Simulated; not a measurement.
Consider the formation energy of Mo5SiB2 (I4/mcm) from the elements. Reaction: 2 B (R-3m) + Si (diamond) + 5 Mo (bcc) → Mo5SiB2 (I4/mcm). A negative value means that the right-hand side lies lower. The value is per atom of the solid.

Mo5SiB2 (I4/mcm), 16 atoms in the cell; this is a cell from a database of computed structures that this text hasn't matched to a measured one; spin state with PBE: run without spin, k-point mesh 6×6×6 on the run's own vectors.
```yaml
crystal:
  lattice:
    - [6.04453, 0.00000, 0.00000]
    - [0.00000, 6.04453, 0.00000]
    - [-3.02226, -3.02226, 5.56408]
  atoms:
    - { symbol: Si, position: [0.75000, 0.75000, 0.50000] }
    - { symbol: Si, position: [0.25000, 0.25000, 0.50000] }
    - { symbol: B, position: [0.62103, 0.87897, 0.00000] }
    - { symbol: B, position: [0.37897, 0.12103, 0.00000] }
    - { symbol: B, position: [0.12103, 0.62103, 0.00000] }
    - { symbol: B, position: [0.87897, 0.37897, 0.00000] }
    - { symbol: Mo, position: [0.00000, 0.00000, 0.00000] }
    - { symbol: Mo, position: [0.50000, 0.50000, 0.00000] }
    - { symbol: Mo, position: [0.47494, 0.97494, 0.27822] }
    - { symbol: Mo, position: [0.52506, 0.02506, 0.72178] }
    - { symbol: Mo, position: [0.30328, 0.47494, 0.27822] }
    - { symbol: Mo, position: [0.69672, 0.52506, 0.72178] }
    - { symbol: Mo, position: [0.80328, 0.30328, 0.27822] }
    - { symbol: Mo, position: [0.19672, 0.69672, 0.72178] }
    - { symbol: Mo, position: [0.97494, 0.80328, 0.27822] }
    - { symbol: Mo, position: [0.02506, 0.19672, 0.72178] }
```

B (R-3m), 12 atoms in the cell, k-point mesh 8×8×8 on the run's own vectors. Conventional cell: a = b = 4.899 Å, c = 12.546 Å, α = β = 90.00°, γ = 120.00°.

Si (diamond, Fd-3m), 2 atoms in the cell, k-point mesh 10×10×10 on the run's own vectors. Conventional cell: a = 5.470 Å, b = 5.470 Å, c = 5.470 Å, α = 90.00°, β = 90.00°, γ = 90.00°.

Mo (bcc, Im-3m), 1 atom in the cell; spin state with PBE: run without spin, k-point mesh 26×26×26 on the run's own vectors. Conventional cell: a = 3.161 Å, b = 3.161 Å, c = 3.161 Å, α = 90.00°, β = 90.00°, γ = 90.00°.

All numbers come from an electronic-structure code, plane waves with PAW, the program's default PAW set, cutoff 420 eV. The structures are at rest with PBE. Neutral cells; Fermi-Dirac smearing of at most 0.10 eV in the solids, energies taken to zero width. A dispersion term (D3(BJ), or D4 for r2SCAN) was computed beside these levels and is taken off wherever the name lacks it. Static lattices, no vibrational contributions. No structure search was made; lower ones may exist.

Problem. What value does PBE give?

Solution. -0.41 eV/atom, for 2 B (R-3m) + Si (diamond) + 5 Mo (bcc) → Mo5SiB2 (I4/mcm).
